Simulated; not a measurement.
## NaI, response to strain

Base system: NaI in the rock salt structure (space group Fm-3m, No. 225; a = 6.402 Å). Axes: x, y, z lie along the cube axes.

Strains are applied to the cell and any free atomic positions relax.

Calculations: Kohn–Sham DFT with the PBEsol functional, run with PAW and 420 eV plane waves, no spin-orbit coupling.

Notes on the quantities. energy relative to the base: free energy F.

```
variant                      energy relative to the base  band gap  volume per atom
---------------------------  ---------------------------  --------  ---------------
base                                          0 meV/atom   3.60 eV         32.80 Å³
tensor shear ε_xy = +1.71 %                +0.8 meV/atom   3.51 eV         32.79 Å³
tensor shear ε_xy = +1.14 %                +0.4 meV/atom   3.54 eV         32.80 Å³
tensor shear ε_xy = +1.43 %                +0.6 meV/atom   3.53 eV         32.79 Å³
tensor shear ε_xy = +0.57 %                +0.1 meV/atom   3.57 eV         32.80 Å³
tensor shear ε_xy = +0.29 %                 0.0 meV/atom   3.58 eV         32.80 Å³
tensor shear ε_xy = +2.00 %                +1.1 meV/atom   3.49 eV         32.79 Å³
tensor shear ε_xy = +0.86 %                +0.2 meV/atom   3.55 eV         32.80 Å³
```

With I present, leaving out spin-orbit coupling can change the band edges. No phonon test of stability was made.
